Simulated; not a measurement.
# Bulk modulus of YN (model structure, started from the GeS type, Fm-3m, No. 225, 8 atoms in the cell) at several levels of theory

No measured value is used here.

```
level (code)     value (GPa)  cell (Å³/atom)
---------------  -----------  --------------
LDA             182           14.00
PBE             160           14.76
PBEsol          171           14.32
r²SCAN          170           14.67
```

LDA, PBE, PBEsol, r²SCAN: the bulk modulus is −V dP/dV from two relaxed cells at ±2 % in volume. Each level is taken at its own relaxed cell. Cutoffs differ between the levels. The program's density-functional and Hartree–Fock values are scalar-relativistic unless marked +SOC, with PAW data made under PBE.

A model structure was made by putting elements into a prototype or built by hand; here it ended with the formula and space group of a phase in our tables.

The program is a quantum-chemistry and plane-wave code.
